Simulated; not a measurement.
A self-consistent single point of CaGe2Pd2 (I4mm, 5 atoms in the cell) with the unnamed code.

Computed with PBEsol, default PAW files made with PBE (plane waves; the unnamed code).

```
CELL_PARAMETERS angstrom
     -2.14381     2.14381     5.03078
      2.14381    -2.14381     5.03078
      2.14381     2.14381    -5.03078
ATOMIC_POSITIONS crystal
  Ca 0.00497 0.00497 0.00000
  Ge 0.37621 0.37621 0.00000
  Ge 0.62379 0.62379 0.00000
  Pd 0.75000 0.25000 0.50000
  Pd 0.25000 0.75000 0.50000
```

Reference input (self-consistent single point, DFT, PBEsol, plane waves, default PAW files made with PBE): basis.ecutwfc = 420 eV; kpoints.mp_grid.grid = 9 9 9; hamiltonian.xc = pbesol; hamiltonian.pseudopotentials = {kind: paw} (the program's default PAW files); scf.occupations.method = gaussian; scf.occupations.width = 0.1 eV. This run's input differs from it in these lines:

Unnamed-code input:
```diff
@@ -15,3 +15,3 @@
 kpoints:
-  mp_grid: { grid: [9, 9, 9] }
+  mp_grid: { grid: [6, 6, 6] }
 hamiltonian:
@@ -20,3 +20,3 @@
 scf:
-  occupations: { method: gaussian, width: 0.1 }
+  occupations: { method: gaussian, width: 0.02 }
 output:
```

The program printed (abridged):

```
SCF iter   1: F=—  HF=-24117.766399 eV  |F-HF|=—  |Δ(HF+E_count)|=         —  Δρ=6.48e-3  dr2=4.10e-2  ethr=1.77e-3  ⟨swp⟩=7.5  Hψ=5498  notcnv=0
all-band conjugate gradients solve this SCF's bands
preconditioner: auto → Resta (q_TF=auto, 2.629 Å⁻¹)
SCF iter   2: F=—  HF=-24117.757668 eV  |F-HF|=—  |Δ(HF+E_count)|=   8.73e-3  Δρ=2.21e-3  dr2=5.93e-3  ethr=5.54e-5  ⟨swp⟩=2.4  Hψ=2386  notcnv=0  defer=61
   [... lines left out ...]
SCF iter   4: F=—  HF=-24117.756511 eV  |F-HF|=—  |Δ(HF+E_count)|=   4.13e-5  Δρ=1.84e-4  dr2=3.94e-5  ethr=3.68e-7  ⟨swp⟩=2.0  Hψ=2122  notcnv=0  defer=61
SCF iter   5: F=—  HF=-24117.756493 eV  |F-HF|=—  |Δ(HF+E_count)|=   1.83e-5  Δρ=6.08e-5  dr2=3.35e-6  ethr=5.33e-8  ⟨swp⟩=2.0  Hψ=2023  notcnv=0  defer=61
SCF iter   6: F=—  HF=-24117.756494 eV  |F-HF|=—  |Δ(HF+E_count)|=   6.15e-7  Δρ=2.00e-5  dr2=3.99e-7  ethr=4.52e-9  ⟨swp⟩=2.0  Hψ=2130  notcnv=0  defer=61
SCF iter   7: F=-24117.756494 eV  HF=-24117.756494 eV  |F-HF|=4.51e-10  |Δ(HF+E_count)|=   5.53e-8  Δρ=4.13e-6  dr2=1.45e-8  ethr=1.35e-10  ⟨swp⟩=8.2  Hψ=5262  notcnv=0
SCF 1 converged in 7 iterations: F = -24117.756494 eV  dr2 = 1.45e-8
Free energy (F): -24117.756494 eV
Internal energy: -24117.756026 eV  (E = F + TS)
E sigma→0 (E₀):  -24117.756260 eV
Entropy (-TS):   -0.000467 eV (-0.093 meV/atom)
Fermi energy:    13.269594 eV
--- Forces (eV/Å), atoms counted from 1 ---
  atom   1  Ca    -0.00000000     0.00000000    -0.16921566
  atom   2  Ge    -0.00000000     0.00000000    -0.12401215
  atom   3  Ge     0.00000000    -0.00000000     0.18373357
  atom   4  Pd     0.00000000     0.00000000     0.05474120
  atom   5  Pd    -0.00000000    -0.00000000     0.05474120
--- Stress (GPa, compression-positive) ---
       -0.934911       0.000000      -0.000000
        0.000000      -0.934911       0.000000
       -0.000000       0.000000      -0.253388
  P = ⅓ Tr σ = -0.7077 GPa (-7.077 kbar)
  The stress holds the Pulay correction. Without it, at fixed plane waves, as pw.x and ABINIT print it: P = -0.7397 GPa
```

The run converged in 7 iterations. Against the reference run the free energy stays essentially unchanged (within 1 meV/atom), the pressure goes from -0.53 to -0.71 GPa and the largest force goes from 0.163 eV/Å (on Ca) to 0.184 eV/Å (on Ge, atom 3). On that Ge atom the reference run has only 0.074 eV/Å: with the coarser mesh and narrower smearing the forces on Ge aren't converged, though the energy hardly moves.

The starting cell comes from a database of computed structures (which also holds hypothetical and non-ambient phases and stackings), without a prior relaxation at this level. Its lattice was rescaled by up to half a per cent. One atom was moved a little off its site on purpose. Spin polarisation is off. The unnamed code's pressure includes its estimate of the finite-basis (Pulay) stress.
